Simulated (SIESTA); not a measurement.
## Input and output of a self-consistent single point for LiBeSb (P6_3mc, 6 atoms in the cell) (SIESTA)

Computed with LDA PW92, numerical atomic orbitals DZP, PseudoDojo LDA standard norm-conserving potentials (rewritten from UPF to PSML) in SIESTA.

Input as run:

```
# files in the folder: Li.psml Be.psml Sb.psml (PseudoDojo LDA standard)
SystemName  LiBeSb
SystemLabel siesta

NumberOfAtoms                6
NumberOfSpecies              3
%block ChemicalSpeciesLabel
  1 3 Li
  2 4 Be
  3 51 Sb
%endblock ChemicalSpeciesLabel
LatticeConstant              1.0 Bohr
%block LatticeVectors
     7.884749974    0.000000000    0.000000000
    -3.942374987    6.828393071    0.000000000
     0.000000000    0.000000000   12.813836009
%endblock LatticeVectors
AtomicCoordinatesFormat      Ang
%block AtomicCoordinatesAndAtomicSpecies
     0.000000000    0.000000000    4.425143554  1
     0.000000000    0.000000000    1.034748554  1
     2.086217086    1.204475462    3.439420112  2
    -0.000002086    2.408954538    0.049025112  2
     2.086217086    1.204475462    6.036123642  3
    -0.000002086    2.408954538    2.645728642  3
%endblock AtomicCoordinatesAndAtomicSpecies

XC.functional                LDA
XC.authors                   PW92
PAO.BasisSize                DZP
PAO.EnergyShift              0.01 Ry
PAO.Polarization.NonPerturbative true
MeshCutoff                   350 Ry
%block kgrid.MonkhorstPack
    9   0   0  0.0
    0   9   0  0.0
    0   0   5  0.0
%endblock kgrid.MonkhorstPack
OccupationFunction           FD
ElectronicTemperature        50.0 meV

MaxSCFIterations             150
SCF.Mixer.Method             Pulay
SCF.Mixer.Weight             0.1
SCF.Mixer.History            6
SCF.DM.Tolerance             1.0E-04
Diag.ParallelOverK           true
WriteForces                  true
Charge.Mulliken              end
```

Output (repeated stretches shortened):

```
reinit: Reading from file input.fdf

reinit: System Name: LiBeSb
reinit: System Label: siesta

coor:   Atomic-coordinates input format  =     Cartesian coordinates
coor:                                          (in Angstroms)

siesta: Atomic coordinates (Bohr) and species
siesta:      0.00000   0.00000   8.36231  1        1
siesta:      0.00000   0.00000   1.95539  1        2
siesta:      3.94238   2.27613   6.49956  2        3
siesta:     -0.00000   4.55226   0.09264  2        4
siesta:      3.94238   2.27613  11.40662  3        5
siesta:     -0.00000   4.55226   4.99970  3        6

siesta: System type = bulk

initatomlists: Number of atoms, orbitals, and projectors:      6    60    68

siesta: ******************** Simulation parameters ****************************
redata: Spin configuration                          = none
redata: Time-Reversal Symmetry                      = T
redata: Number of Atomic Species                    =        3
redata: Mesh Cutoff                                 =   350.0000 Ry
redata: Net charge of the system                    =     0.0000 |e|
redata: Min. number of SCF Iter                     =        0
redata: Max. number of SCF Iter                     =      150
redata: SCF convergence failure will abort job
redata: SCF mix quantity                            = Hamiltonian
redata: Mix DM or H after convergence               =   F
redata: Recompute H after scf cycle                 =   F
redata: Mix DM in first SCF step                    =   T
redata: No kicks to SCF
redata: DM Mixing Weight for Kicks                  =     0.5000
redata: Require Harris convergence for SCF          =   F
redata: Harris energy tolerance for SCF             =     0.000100 eV
redata: Require DM convergence for SCF              =   T
redata: DM tolerance for SCF                        =     0.000100
redata: Require EDM convergence for SCF             =   F
   [... lines left out ...]
diag: Parallel distribution                         =     1 x     1
diag: Used triangular part                          = Lower
diag: Absolute tolerance                            =  0.100E-15
diag: Orthogonalization factor                      =  0.100E-05
diag: Memory factor                                 =  1.0000

superc: Internal auxiliary supercell:     7 x     7 x     5  =     245
superc: Number of atoms, orbitals, and projectors:   1470  14700  16660

                        Single-point calculation

superc: Internal auxiliary supercell:     7 x     7 x     5  =     245
superc: Number of atoms, orbitals, and projectors:   1470  14700  16660

outcell: Unit cell vectors (Ang):
        4.172430    0.000000    0.000000
       -2.086215    3.613430    0.000000
        0.000000    0.000000    6.780790

outcell: Cell vector modules (Ang)   :    4.172430    4.172430    6.780790
outcell: Cell angles (23,13,12) (deg):     90.0000     90.0000    120.0000
outcell: Cell volume (Ang**3)        :    102.2325
new_DM -- step:     1
Initializing Density Matrix...

Attempting to read DM from file... Failed...
DM filled with atomic data:

InitMesh: MESH = 48 x 48 x 80 = 184320
InitMesh: Mesh cutoff (required, used) =   350.000   384.699 Ry

stepf: Fermi-Dirac step function
        iscf     Eharris(eV)        E_KS(eV)     FreeEng(eV)     dDmax    Ef(eV) dHmax(eV)
   scf:    1    -6042.152659    -6070.592085    -6070.592089  1.245669 -5.848917  9.077600
   scf:    2    -6073.811032    -6072.263618    -6072.263624  0.195525 -5.805909  6.989386
   scf:    3    -6075.785378    -6074.625954    -6074.625954  0.546524 -5.750950  0.499061
   scf:    4    -6074.627077    -6074.628283    -6074.628284  0.029703 -5.747883  0.390773
   scf:    5    -6074.645330    -6074.637670    -6074.637671  0.014371 -5.713887  0.129160
   scf:    6    -6074.638559    -6074.638153    -6074.638154  0.004288 -5.714412  0.069157
   scf:    7    -6074.638464    -6074.638340    -6074.638340  0.004655 -5.717210  0.008206
   scf:    8    -6074.638348    -6074.638345    -6074.638345  0.000810 -5.718044  0.003276
   scf:    9    -6074.638346    -6074.638345    -6074.638346  0.000274 -5.718082  0.000620
   scf:   10    -6074.638345    -6074.638345    -6074.638346  0.000021 -5.718048  0.000084
SCF Convergence by DM+H criterion
max |DM_out - DM_in|         :     0.0000210349
max |H_out - H_in|      (eV) :     0.0000839061
SCF cycle converged after 10 iterations

Using DM_out to compute the final energy and forces

siesta: E_KS(eV) =            -6074.6383

siesta: E_KS - E_eggbox =     -6074.6383

siesta: Atomic forces (eV/Ang):
     1    0.000002   -0.000001    0.017397
     2   -0.000002    0.000001    0.017397
     3   -0.000017    0.000010   -0.023357
     4    0.000017   -0.000010   -0.023357
     5   -0.000022    0.000013    0.004263
     6    0.000022   -0.000013    0.004263
   Tot   -0.000000    0.000000   -0.003392
   Max    0.023357
   Res    0.009811    sqrt( Sum f_i^2 / 3N )
   Max    0.023357    constrained

Stress tensor Voigt[x,y,z,yz,xz,xy] (kbar):       54.15       54.15       54.68       -0.00        0.00        0.00
(Free)E + p*V (eV/cell)    -6078.1050
Target enthalpy (eV/cell)    -6074.6383

siesta: Program's energy decomposition (eV):
siesta: Ebs     =     -1514.329606
siesta: Eions   =      7319.552026
siesta: Ena     =       740.960814
siesta: Ekin    =      3618.451453
siesta: Enl     =     -1717.589868
siesta: Eso     =         0.000000
siesta: Edftu   =         0.000000
siesta: DEna    =        28.611099
siesta: DUscf   =         2.365675
siesta: DUext   =         0.000000
siesta: Ex      =     -1309.412094
siesta: Ec      =      -118.473398
siesta: Exc     =     -1427.885492
siesta: Eharris =     -6074.638345
siesta: Etot    =     -6074.638345
siesta: FreeEng =     -6074.638346

siesta: Stress tensor (static) (eV/Ang**3):
siesta:     0.033799    0.000000    0.000000
siesta:     0.000000    0.033799   -0.000000
siesta:     0.000000   -0.000000    0.034130

siesta: Cell volume =        102.232504 Ang**3

siesta: Pressure (static):
siesta:                Solid            Molecule  Units
siesta:          -0.00036932         -0.00037147  Ry/Bohr**3
siesta:          -0.03390962         -0.03410650  eV/Ang**3
siesta:         -54.32920788        -54.64463021  kBar

mulliken: Atomic and Orbital Populations:

Species: Li
Atom  Qatom  Qorb
               1s      2s      2s      2py     2pz     2px
   1  3.394   2.038   0.430  -0.090   0.354   0.308   0.354
   2  3.394   2.038   0.430  -0.090   0.354   0.308   0.354

Species: Be
Atom  Qatom  Qorb
               1s      2s      2s      2py     2pz     2px
   3  3.845   2.021  -0.350   0.221   0.671   0.612   0.671
   4  3.845   2.021  -0.350   0.221   0.671   0.612   0.671

Species: Sb
Atom  Qatom  Qorb
               5s      5s      5py     5pz     5px     5py     5pz     5px
               4dxy    4dyz    4dz2    4dxz    4dx2-y2 5dxy    5dyz    5dz2
               5dxz    5dx2-y2
   5 14.761   1.213   0.211   0.774   0.728   0.774   0.263   0.261   0.263
              2.003   2.005   2.003   2.005   2.003   0.048   0.038   0.081

              0.038   0.048
   6 14.761   1.213   0.211   0.774   0.728   0.774   0.263   0.261   0.263
              2.003   2.005   2.003   2.005   2.003   0.048   0.038   0.081

              0.038   0.048

mulliken: Qtot =       44.000

Mulliken Atomic Populations:
Atom #   charge [q] valence [e]  Species
     1    -0.394214    3.394214  Li
     2    -0.394214    3.394214  Li
     3     0.155030    3.844970  Be
     4     0.155030    3.844970  Be
     5     0.239183   14.760817  Sb
     6     0.239183   14.760817  Sb
 Total     0.000000
```

The run converged in 10 iterations.

The starting cell comes from a database of computed structures (which also holds hypothetical and non-ambient phases and stackings), without a prior relaxation at this level. Values carry the incompleteness of an atom-centred basis. The Mulliken charges (Li negative, Sb positive) are an artefact of how overlapping, diffuse orbitals are shared out between atoms, and don't show the real direction of charge transfer: Li gives up electrons and Sb draws them. With a pressure of about -5 GPa the cell is away from its equilibrium volume at this level.
